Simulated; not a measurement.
## AgCl: energy against volume

AgCl (rock salt, Fm-3m, 20.207 Å³/atom at rest, cube axes along x, y and z) under an equal strain ε along all three axes. PBEsol in a plane-wave DFT program (PAW, default set), 420 eV, 10×10×10 Γ-centred mesh, Fermi-Dirac smearing 0.05 eV; ions are relaxed within the symmetry of each cell.

Here V stands for volume and E for E less E0.

```csv
volume (Å³/atom),E less E0 (meV/atom),pressure (GPa)
18.442,?,?
19.018,14.01,4.03
19.311,7.71,2.89
19.607,3.35,1.85
19.905,0.82,0.89
20.207,0.00,0.00
20.511,0.78,-0.81
20.819,3.07,-1.56
21.130,6.77,-2.24
21.444,11.78,-2.87
```

The 9 complete rows are fitted with the third-order Birch-Murnaghan form, a cubic in V^(-2/3), E against V. With u = V^(-2/3) - 0.135, the rows have u = 0.005354, 0.003930, 0.002528, 0.001152, -0.000208, -0.001543, -0.002862, -0.004162, -0.005442. Least squares gives E = 0.021 + 184.3·u + 442447·u² + 2099004·u³. Residuals (row less fit): -0.003, 0.004, 0.002, -0.004, -0.002, -0.002, 0.002, 0.003, -0.003; standard error 0.004 (degrees of freedom: 5). Its minimum lies at u = -0.000209, so V0 = (0.134791)^(-3/2) = 20.21. There d²E/du² = 882300 and d³E/du³ = 1.259e7, so B0 = (4/9) × 20.21^(-7/3) × 882300 × 0.160218 = 56.5 GPa (the last factor turns the table's units into GPa).

**Question.** Estimate the missing E (V = 18.442); what did the run itself give?

**Answer.** u = 0.008261, so E = 0.021 + 184.3 × 0.008261 + 442447 × 0.008261² + 2099004 × 0.008261³ = 32.921 meV/atom. The calculation gives 32.95 meV/atom, 0.029 meV/atom above the prediction (0.1 % of the range of E in the table). The row lies outside the fitted rows, so this is an extrapolation. The fitted rows scatter only by rounding.

Other structures, which can take over under pressure, weren't tried. Rows are the converged runs of the series near zero and its far end; series whose fitted rows scatter by over a few per cent of the range, as at a crossing or softening among them, aren't shown in this form.
